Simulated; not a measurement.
The work function (top / bottom face where they differ) in a series of structures.

Cell A: a slab of Pt (fcc, Fm-3m) cut along (111), 21 atoms, hexagonal cell of 5.62 Å (27.3 Å²), symmetry P3m1 within 0.02 Å, 10.2 Å thick under 16 Å of vacuum, in-plane vectors held at the crystal's; planes from bottom to top: Pt4 × 5 | C; added, foreign or displaced atoms, above the top plane: C bound to 3 Pt at 1.91 Å; spin state with PBE: run without spin, k-point mesh 10×10×1.
```
Pt20C
1.0
    5.61726     0.00000     0.00000
    2.80863     4.86469     0.00000
    0.00000     0.00000    26.65462
Pt C
20 1
Cartesian
  5.61195   1.61850   7.99874
  2.81394   1.61850   7.99874
  7.02158   4.06004   7.99874
  4.21295   4.05391   7.99504
  0.00066  -0.00038  10.31395
  2.80797  -0.00038  10.31395
  1.40432   2.43235  10.28873
  4.21295   2.43311  10.31395
  1.40432   0.80599  12.58263
  4.21295   0.81078  12.60034
  2.81278   3.24552  12.58263
  5.61311   3.24552  12.58263
  5.61375   1.61954  14.86127
  2.81214   1.61954  14.86127
  7.02158   4.05796  14.86127
  4.21295   4.05391  14.95469
  0.05364  -0.03097  17.31603
  2.75499  -0.03097  17.31603
  1.40432   2.43235  17.11081
  4.21295   2.49429  17.31603
  4.21295   0.81078  18.21661
```

Cell B: a slab of Pt (fcc, Fm-3m) cut along (111), 11 atoms, oblique cell of 5.62 × 2.81 Å (13.7 Å²), symmetry Pm within 0.02 Å, 10.4 Å thick under 16 Å of vacuum, in-plane vectors held at the crystal's; planes from bottom to top: Pt2 × 5 | C; added, foreign or displaced atoms, above the top plane: C bound to 3 Pt at 1.88–1.97 Å; spin state with PBE: run without spin, k-point mesh 10×19×1.
```xyz
11
Lattice="5.6173 0.0000 0.0000 1.4043 2.4323 0.0000 0.0000 0.0000 26.6546" Properties=species:S:1:pos:R:3 pbc="T T T"
Pt     5.6385     1.6096     7.9903
Pt     2.8332     1.6076     7.9953
Pt     0.0271    -0.0155    10.2964
Pt     2.8346    -0.0149    10.3049
Pt     1.4331     0.7942    12.5914
Pt     4.2312     0.8003    12.5771
Pt     5.6090     1.6264    14.8406
Pt     2.8053     1.6235    14.9391
Pt    -0.0586     0.0336    17.2297
Pt     2.6932     0.0663    17.3962
C      4.2526     0.7875    18.3585
```

Cell C: a slab of Pt (fcc, Fm-3m) cut along (111), 6 atoms, hexagonal cell of 2.81 Å (6.8 Å²), symmetry P3m1 within 0.02 Å, 10.4 Å thick under 16 Å of vacuum, in-plane vectors held at the crystal's; planes from bottom to top: Pt × 5 | C; added, foreign or displaced atoms, above the top plane: C bound to 3 Pt at 1.96 Å; spin state with PBE: run without spin, k-point mesh 19×19×1.
```
CELL_PARAMETERS angstrom
      2.80863     0.00000     0.00000
      1.40432     2.43235     0.00000
      0.00000     0.00000    26.65462
ATOMIC_POSITIONS crystal
  Pt 0.66667 0.66667 0.30019
  Pt 0.00000 0.00000 0.38670
  Pt 0.33333 0.33333 0.47233
  Pt 0.66667 0.66667 0.55899
  Pt 0.00000 0.00000 0.65076
  C  0.33333 0.33333 0.69193
```

All numbers come from an electronic-structure code, plane waves with PAW, the program's default PAW set, cutoff 420 eV, 500 eV for r2SCAN. The structures are at rest with PBE, within the held lattices; other levels are single points on them. Neutral cells; Fermi-Dirac smearing of at most 0.10 eV in the solids, energies taken to zero width. The lattices are those relaxed with PBE, so at other levels the solids can be strained, which adds to the spread. Larger cells are relaxed from a start prepared with the learned potential CHGNet till forces fall under 0.03 eV/Å, which some starts already meet. The structures are the rest points that the relaxations reached, not proven lowest. Spin-orbit coupling is left out. No correction for cell size. A dispersion term ran beside these levels; it doesn't touch the electrons. Vacuum level less Fermi level; the slabs are metallic.

### Question
Predict the work function (top / bottom face where they differ) (eV) of each cell with PBE.

### Answer
```csv
cell,PBE
A,5.69
B,5.73 / 5.69
C,5.99 / 5.68
```

With PBE the top face's value is lowest for A and highest for C.

### Question
How do the other levels compare?

### Answer
```tsv
cell	r2SCAN
A	5.78 / 5.75
B	5.84 / 5.75
C	6.17 / 5.75
```

With r2SCAN the top face's value is lowest for A and highest for C.
